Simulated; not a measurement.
**Element substitutions in CsPbBr3**

The parent structure is CsPbBr3 in the cubic perovskite structure (space group Pm-3m, No. 221).

```xyz
5
Lattice="5.8721 0.0000 0.0000 0.0000 5.8721 0.0000 0.0000 0.0000 5.8721" Properties=species:S:1:pos:R:3 pbc="T T T"
Cs     0.0000     0.0000     0.0000
Pb     2.9360     2.9360     2.9360
Br     0.0000     2.9360     2.9360
Br     2.9360     2.9360     0.0000
Br     2.9360     0.0000     2.9360
```

Each row replaces one element on all its sites; cell and atoms are relaxed.

Method: PBEsol (PAW, without spin-orbit coupling), earlier PAW set.

| case | band gap | shortest interatomic distance | density |
|---|---|---|---|
| base | 1.44 eV | 5.548 bohr | 4.76 g/cm³ |
| Pb → Os | zero | 4.884 bohr | 6.77 g/cm³ |
| Cs → Na | 1.41 eV | 5.515 bohr | 3.92 g/cm³ |
| Pb → Sb | zero | 5.404 bohr | 4.39 g/cm³ |

Other magnetic orders, which the real material may have, were not ruled out. Spin-orbit coupling, missing from the scalar runs, can matter with Pb. Whether these cells are dynamically stable was not tested. As relaxed here, CsOsBr3, NaPbBr3 and CsSbBr3 are hypothetical phases, not in the database extracts checked. No Hubbard U is applied, and correlation can decide whether such a compound is a metal. Spin-polarised in the final run: CsOsBr3; the other runs are not. An odd electron count without spin: CsSbBr3. Many cubic perovskites are stable only at high temperature; tilts and polar distortions were not tested. This is not the structure that CsPbBr3 has at room temperature and ambient pressure.
